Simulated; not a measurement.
## A constructed model of the (111)A surface of zinc-blende InP, In-terminated, 2x2 Mg adatom at H3 (bottom of the slab: 3 H on 4 bottom sites)

The numbers are results of PBE (plane waves to 420 eV, PAW), not measurements.

Set-up: 36 atoms, 14.3 Å thick at the start with caps and adatoms; mesh 3x3x1; 0.025 eV smearing; dipole correction on; 8 atoms held, the rest relaxed; held to the start's symmetry, so lower structures may exist; spin-polarised, ending with about 0.8 μB a cell, a value that depends on the mesh; orders that need a larger cell were not tried, no spin-orbit, no U. The slab shows no gap on its mesh. In PBE it is, or lies within 0.01 eV a 1x1 cell of, the lowest of the 2 structures of its composition computed so far; subsurface sites and larger cells were not tried.

The work function of the top face comes out as 3.75 eV, the energy released by relaxation is 1.18 eV and the cost is very roughly 50 core-minutes.
